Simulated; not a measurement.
We consider tetragonal perovskite PbTiO3, described by r²SCAN (plane waves, PAW).

Settings: plane-wave cutoff 600 eV, 6×6×6 k mesh, no spin polarisation, scalar-relativistic PAW data made under PBE.

Computed at the level's own relaxed cell.

Elastic tensor (GPa, Voigt notation, ions relaxed):

```
  219.2   100.4    64.9     0.0     0.0     0.0
  100.4   219.2    64.9     0.0     0.0     0.0
   64.9    64.9    45.9     0.0     0.0     0.0
    0.0     0.0     0.0    51.2     0.0     0.0
    0.0     0.0     0.0     0.0    51.2     0.0
    0.0     0.0     0.0     0.0     0.0   103.1
```

Work out the Voigt, Reuss and Hill averages of the bulk and shear moduli, Young's modulus and Poisson's ratio from the printed constants.

K_V = [C11 + C22 + C33 + 2(C12 + C13 + C23)]/9 = [484.3 + 2 × 230.2]/9 = 105.0 GPa. G_V = [484.3 − 230.2 + 3 × 205.5]/15 = 58.0 GPa. From the compliances S = C⁻¹, K_R = 41.1 and G_R = 30.0 GPa. Hill means: K = 73.0, G = 44.0 GPa. E = 9KG/(3K + G) = 110 GPa, ν = (3K − 2G)/(6K + 2G) = 0.25, K/G = 1.66.

Measured, for comparison: elastic constant C11 237 GPa, elastic constant C12 90 GPa, elastic constant C44 69 GPa, elastic constant C33 60 GPa (room temperature, not corrected to a static lattice; as tabulated in arXiv:0803.1729). The computed C11, C33 and C44 lie below the measured values, and C12 lies above.

Spin–orbit coupling is not included; it can shift volumes and moduli of such heavy elements.

The computed numbers hold no vibrational or temperature effects.
